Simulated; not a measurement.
## HgS: response to strain

Consider HgS in the zinc blende structure (space group F-43m, No. 216; a = 5.992 Å). Axes: x, y, z lie along the cube axes.

Strains are applied to the cell and any free atomic positions relax; under biaxial strain the out-of-plane vector relaxes too.

Calculations: DFT with PBE, PAW potentials and a 420 eV plane-wave cutoff, scalar-relativistic without spin-orbit coupling.

Notes on the quantities. energy relative to the base: free energy F; pressure: mean of the normal stresses, compression positive.

| case | energy relative to the base | pressure | shortest interatomic distance |
|---|---|---|---|
| base | 0 meV/atom | 0.0 GPa | 2.595 Å |
| biaxial strain −4.38 %, plane normal [110], relaxed out of plane | +25 meV/atom | 2.3 GPa | 2.558 Å |
| biaxial strain −3.57 %, plane normal [110], relaxed out of plane | +17 meV/atom | 1.9 GPa | 2.564 Å |
| biaxial strain −3.86 %, plane normal [111], relaxed out of plane | +22 meV/atom | 2.2 GPa | 2.540 Å |
| biaxial strain −2.12 %, plane normal [111], relaxed out of plane | +6.6 meV/atom | 1.2 GPa | 2.567 Å |
| isotropic strain +4.39 % | +62 meV/atom | -4.7 GPa | 2.708 Å |
| isotropic strain +4.97 % | +78 meV/atom | -5.1 GPa | 2.723 Å |
| isotropic strain +5.35 % | +89 meV/atom | -5.3 GPa | 2.733 Å |
| uniaxial strain ε_xx = −1.40 % | +1.0 meV/atom | 0.7 GPa | 2.582 Å |
| uniaxial strain ε_yy = +1.66 % | +1.4 meV/atom | -0.8 GPa | 2.609 Å |

A case with no gap was solved on a k-mesh chosen for an insulator, which is coarse for it. Whether these cells are dynamically stable was not tested. The final runs are not spin-polarised.
